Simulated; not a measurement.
# What uniaxial stress, 5 GPa compression along x does to CoSi

The reference is CoSi (space group P2_13, No. 198; a = 4.431 Å; non-magnetic). Axes: x, y, z lie along the cube axes.

Now apply this change: uniaxial stress, 5 GPa compression along x, with the cell and atoms free to relax against it.

Level of theory: PBE (PAW; 420 eV plane waves; no SOC). k-mesh 11×11×11 (Γ-centred); smearing 0.05 eV (Fermi–Dirac).

- Volume per atom: 10.80 Å³ (base 10.87 Å³)
- Space group: P2_12_12_1 (No. 19) (base P2_13 (No. 198))
- Shortest interatomic distance: 2.308 Å (base 2.316 Å)
- Energy relative to the base (free energy F): +2.7 meV/atom
- Band gap: zero (base zero)
- Strain response (xx, yy, zz): (−1.64, +0.47, +0.49) % (rough)

Without a gap, meshes like the base's 11×11×11 leave anisotropic stresses uncertain by several tenths of a GPa, and small strain energies with them. Beyond what the load breaks, stability against distortions was not tested. Starting moments died away, wholly or in part, for the base; another magnetic solution may exist. All final runs are without spin polarisation. A zero or small gap of CoSi can be the functional's error rather than a property of the material.
